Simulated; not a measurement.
**Point defect B on the C site + 1 H in diamond**

Level of theory: PBE, PAW (plane waves to 420 eV). Details: 216-site cell; 2×2×2 shifted k-points; start: the C site; H antibonding at the dopant; not converged in cell size.

Neighbours after relaxation, in Å: of the B atom: H 1.20, C 1.54, C 1.54, C 1.62, C 1.86; of the H atom: C 1.15, B 1.20, C 1.56, C 1.86, C 1.87.

Formation energies E_f are those of the neutral cell. Chemical conditions: impurity bounded by its compound with the host (Δμ(C) = 0.14 eV, Δμ(B) = -0.16 eV, Δμ(H) = -0.35 eV, bounded by B4C (Cm), CH4 molecule; only phases computed here count, gases as isolated molecules at 0 K). Reference phases: B: alpha boron, C: graphite, H: H2 molecule in a box.

The name describes the start; the neighbours show where the atoms ended.

```tsv
charge	moment (μB)	point group	largest move off a lattice site (Å)	E_f, impurity bounded by its compound with the host (eV)
0	not spin-polarised	Cs	0.17	3.44
```

Point groups are those of the whole cell at tolerances of 0.03 and 0.1 Å ("near" where only the looser one holds); none is given for unsettled states.

No other site or start that was run ended lower by more than 0.1 eV.
